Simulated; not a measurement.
Cs2O (R-3m, No. 166) was calculated with G0W0@PBEsol+SOC (hard PAW, contour deformation, complete-basis limit, spin–orbit shift from PBEsol).

Numerical settings: largest k mesh 6×6×6 (not extrapolated in the mesh).

Cell (relaxed with PBEsol):

```
CELL_PARAMETERS angstrom
      2.05515     1.18654     6.92799
     -2.05515     1.18654     6.92799
      0.00000    -2.37308     6.92799
ATOMIC_POSITIONS crystal
  Cs 0.26077 0.26077 0.26077
  Cs 0.73923 0.73923 0.73923
  O  0.00000 0.00000 0.00000
```

Task: Give the computed band gap.

Result: 
- band gap: 1.98 eV

Note: spin–orbit coupling enters as the shift of the gap found with a semilocal functional.

Cost on a shared machine: around 7 core-hours (rough).
